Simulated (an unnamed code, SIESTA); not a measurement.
An unnamed-code input for a self-consistent single point of NiO2 (P1, 3 atoms in the cell) (DFT, LDA (PW92), plane waves, PAW files made with PBE):

Unnamed-code input:
```yaml
crystal:
  lattice:
    - [2.729930, 0.000000, 0.000000]
    - [-1.364965, 2.364189, 0.000000]
    - [0.000000, 0.000000, 4.504661]
  atoms:
    - { symbol: Ni, position: [-0.012493, -0.006960, 0.504371] }
    - { symbol: O, position: [0.678935, 0.339322, 0.706129] }
    - { symbol: O, position: [0.333558, 0.667638, 0.289500] }
kpoints:
  mp_grid:
    grid: [11, 11, 6]
hamiltonian:
  xc: lda
  pseudopotentials:
    paw: { folder: ./paw }
    kind: paw
scf:
  occupations:
    method: fixed
output:
  forces: true
  eigenvalues: true
  stress: true
```

Problem. Write the same calculation as an input for SIESTA.

Solution. This is the input that was run; spellings and numerical settings could be chosen otherwise.

```
# files in the folder: Ni.psml O.psml (PseudoDojo LDA standard)
SystemName  NiO2
SystemLabel NiO2

NumberOfAtoms                3
NumberOfSpecies              2
%block ChemicalSpeciesLabel
  1 28 Ni
  2 8 O
%endblock ChemicalSpeciesLabel
LatticeConstant              1.0 Ang
%block LatticeVectors
     2.729930000    0.000000000    0.000000000
    -1.364965000    2.364189000    0.000000000
     0.000000000    0.000000000    4.504661000
%endblock LatticeVectors
AtomicCoordinatesFormat      Ang
%block AtomicCoordinatesAndAtomicSpecies
    -0.024604859   -0.016454755    2.272020373  1
     1.390282371    0.802221340    3.180871767  2
    -0.000712512    1.578422416    1.304099359  2
%endblock AtomicCoordinatesAndAtomicSpecies

XC.functional                LDA
XC.authors                   PW92
PAO.BasisSize                DZP
PAO.EnergyShift              0.01 Ry
MeshCutoff                   300 Ry
%block kgrid.MonkhorstPack
   11   0   0  0.0
    0  11   0  0.0
    0   0   6  0.0
%endblock kgrid.MonkhorstPack
OccupationFunction           FD
ElectronicTemperature        10 K

MaxSCFIterations             150
SCF.Mixer.Method             Pulay
SCF.Mixer.Weight             0.2
SCF.Mixer.History            6
SCF.DM.Tolerance             1.0E-05
Diag.ParallelOverK           true
WriteForces                  true
```

Basis settings and potentials, where a program has them, do not carry over. This input uses DFT, LDA PW92, numerical atomic orbitals DZP, PseudoDojo LDA standard norm-conserving potentials (rewritten from UPF to PSML). LDA parametrisations can differ slightly between programs.

The starting cell comes from a database of computed structures (which also holds hypothetical and non-ambient phases and stackings), without a prior relaxation at this level. Its lattice was rescaled by a random factor within 2.5 % of one. For this run, on top of that: atoms moved at random.
